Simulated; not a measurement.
Start from Al in the fcc (Cu type) structure (space group Fm-3m, No. 225).

```
Al
1.0
    0.00000     2.02024     2.02024
    2.02024     0.00000     2.02024
    2.02024     2.02024     0.00000
Al
1
Direct
  0.00000   0.00000   0.00000
```

Cartesian axes are those of the cell as printed.

Computed with DFT with PBE, PAW potentials and a 420 eV plane-wave cutoff, no spin-orbit coupling.

For the base:

The volume per atom is 16.49 Å³.

Now apply this change: compressive biaxial strain of 1.81 % in the plane normal to [111], as in epitaxy on a mismatched substrate; the out-of-plane cell vector and the atoms relax.

Estimate the effect on the energy relative to the base and volume per atom.

The energy grows by 4.6 meV/atom; the volume per atom falls by 0.31 Å³ (16.49 Å³ → 16.18 Å³).

Without a gap, meshes like the base's 20×20×20 leave anisotropic stresses uncertain by several tenths of a GPa, and small strain energies with them. Whether these cells are dynamically stable was not tested.
